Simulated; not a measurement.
**What Zr → Sc does to Zr**

The parent structure is Zr in the hcp (Mg type) structure (space group P6_3/mmc, No. 194; a = 3.1847 Å, c = 5.1172 Å).

Now apply this change: full substitution Zr → Sc, then cell and atoms are relaxed.

Method: Kohn–Sham DFT with the PBEsol functional, run with PAW and 420 eV plane waves, no spin-orbit coupling, earlier PAW set. Settings: 16×16×9 k-points, 0.05 eV Fermi–Dirac smearing, for the changed cell.

```tsv
quantity	base	changed	shift
volume per atom	22.47 Å³	23.65 Å³	+1.175 Å³
density	6.74 g/cm³	3.16 g/cm³	-3.58 g/cm³
lattice parameter a	3.185 Å	3.277 Å	+0.092 Å
c/a ratio	1.607	1.552	-0.055
space group	P6_3/mmc (No. 194)	P6_3/mmc (No. 194)	–
band gap	zero	zero	–
```

Final structure:

```
Sc
1.0
    3.27710     0.00000     0.00000
   -1.63855     2.83805     0.00000
    0.00000     0.00000     5.08545
Sc
2
Cartesian
  0.00000   1.89203   3.81408
  1.63855   0.94602   1.27136
```

Cost of the whole job for the changed cell (relaxation, final SCF and bands): about 26 core-seconds (a rough figure).

No phonon test of stability was made. The final runs are not spin-polarised.
